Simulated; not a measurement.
Input and output of a self-consistent single point for SrAl2 (Imm2, 6 atoms in the cell) (unnamed code).

Level of theory: PBEsol, default PAW files made with PBE (plane waves; the unnamed code).

```xyz
6
Lattice="-2.3920 3.9411 3.9329 2.3920 -3.9411 3.9329 2.3920 3.9411 -3.9329" Properties=species:S:1:pos:R:3 pbc="T T T"
Sr     2.3920     1.9706     0.4459
Sr     0.0000     1.9706     3.5370
Al     2.3920    -0.5402     2.6694
Al     0.0000     4.4814     1.2635
Al     0.0000     0.5402     6.6023
Al     2.3920     3.4009    -2.6694
```

Reference input (self-consistent single point, DFT, PBEsol, plane waves, default PAW files made with PBE): basis.ecutwfc = 420 eV; kpoints.mp_grid.grid = 8 8 8; hamiltonian.xc = pbesol; hamiltonian.pseudopotentials = {kind: paw} (the program's default PAW files); scf.occupations.method = gaussian; scf.occupations.width = 0.1 eV. This run's input differs from it in these lines:

Unnamed-code input:
```diff
@@ -16,3 +16,3 @@
   mp_grid:
-    grid: [8, 8, 8]
+    grid: [7, 7, 7]
 hamiltonian:
@@ -24,3 +24,3 @@
     method: gaussian
-    width: 0.1
+    width: 0.3
 output:
```

Output, abridged:

```
SCF iter   1: F=—  HF=-9084.245766 eV  |F-HF|=—  |Δ(HF+E_count)|=         —  Δρ=2.07e-3  dr2=1.38e-2  ethr=1.77e-3  ⟨swp⟩=9.3  Hψ=9838  notcnv=0
all-band conjugate gradients solve this SCF's bands
preconditioner: auto → Kerker (q_TF=auto, 2.113 Å⁻¹)
SCF iter   2: F=—  HF=-9084.241949 eV  |F-HF|=—  |Δ(HF+E_count)|=   3.82e-3  Δρ=1.19e-3  dr2=5.76e-3  ethr=4.30e-5  ⟨swp⟩=1.9  Hψ=2324  notcnv=0
SCF iter   3: F=—  HF=-9084.240550 eV  |F-HF|=—  |Δ(HF+E_count)|=   1.40e-3  Δρ=2.07e-4  dr2=6.04e-5  ethr=1.80e-5  ⟨swp⟩=2.0  Hψ=1834  notcnv=0
SCF iter   4: F=—  HF=-9084.240477 eV  |F-HF|=—  |Δ(HF+E_count)|=   7.30e-5  Δρ=8.23e-5  dr2=1.17e-5  ethr=1.89e-7  ⟨swp⟩=2.3  Hψ=2411  notcnv=0
SCF iter   5: F=—  HF=-9084.240475 eV  |F-HF|=—  |Δ(HF+E_count)|=   1.70e-6  Δρ=1.48e-5  dr2=3.34e-7  ethr=3.66e-8  ⟨swp⟩=2.1  Hψ=2255  notcnv=0
SCF iter   6: F=-9084.240475 eV  HF=-9084.240475 eV  |F-HF|=2.02e-9  |Δ(HF+E_count)|=   1.78e-8  Δρ=4.12e-6  dr2=1.83e-8  ethr=3.13e-10  ⟨swp⟩=7.6  Hψ=7782  notcnv=0
SCF 1 converged in 6 iterations: F = -9084.240475 eV  dr2 = 1.83e-8
Free energy (F): -9084.240475 eV
Internal energy: -9084.157653 eV  (E = F + TS)
E sigma→0 (E₀):  -9084.199064 eV
Entropy (-TS):   -0.082822 eV (-13.804 meV/atom)
Fermi energy:    7.138593 eV
--- Forces (eV/Å), atoms counted from 1 ---
  atom   1  Sr    -0.00000000     0.00000000    -0.15301694
  atom   2  Sr     0.00000000     0.00000000    -0.00254391
  atom   3  Al     0.00000000    -0.02587359     0.02168557
  atom   4  Al    -0.00000000    -0.00840554     0.05609608
  atom   5  Al     0.00000000     0.02587359     0.02168557
  atom   6  Al     0.00000000     0.00840554     0.05609608
--- Stress (GPa, compression-positive) ---
       -0.932076       0.000000      -0.000000
        0.000000      -0.708247       0.000000
       -0.000000       0.000000      -0.399603
  P = ⅓ Tr σ = -0.6800 GPa (-6.800 kbar)
  The stress holds the Pulay correction. Without it, at fixed plane waves, as pw.x and ABINIT print it: P = -0.7073 GPa
```

The run converged in 6 iterations. Against the reference run the free energy goes down by 6.3 meV/atom, the pressure goes from -0.74 to -0.68 GPa, the zz stress (positive for compression) goes from -0.72 to -0.40 GPa and the largest force goes from 0.173 to 0.153 eV/Å.

The starting cell comes from a database of computed structures (which also holds hypothetical and non-ambient phases and stackings), without a prior relaxation at this level. Its lattice was rescaled by up to half a per cent. One atom was moved a little off its site on purpose. The unnamed code's pressure includes its estimate of the finite-basis (Pulay) stress.
